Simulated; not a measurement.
## CsPbCl3: pressure series

Base system: CsPbCl$_{3}$ in the cubic perovskite structure (space group Pm-3m, No. 221; a = 5.673 Å).

Cell and atoms are relaxed at each pressure.

Level of theory: r2SCAN/PAW, scalar-relativistic without spin-orbit coupling.

```
pressure (GPa)  band gap (eV)
--------------  -------------
-2                       2.83
-1                       2.64
0                        2.46
0.7                      2.34
1.5                      2.20
3                           ?
5                        1.69
7.5                      1.36
10                       1.05
```

Problem. Fit E_g = E₀ + αP + βP² to the rows shown and predict the withheld row.

Solution. Least squares on the printed values gives E₀ = 2.46 eV, α = -172 meV/GPa, β = 3.2 meV/GPa² (largest residual 0.01 eV); this predicts 1.98 eV, and the run gives 1.97 eV, in agreement.

With Pb present, leaving out spin-orbit coupling can change the band edges. Load acts through the strain it causes; cell and atoms are relaxed under it. Whether these cells are dynamically stable was not tested. No other phases were tried under pressure. Many cubic perovskites are stable only at high temperature; tilts and polar distortions were not tested. This is not the structure that CsPbCl3 has at room temperature and ambient pressure.
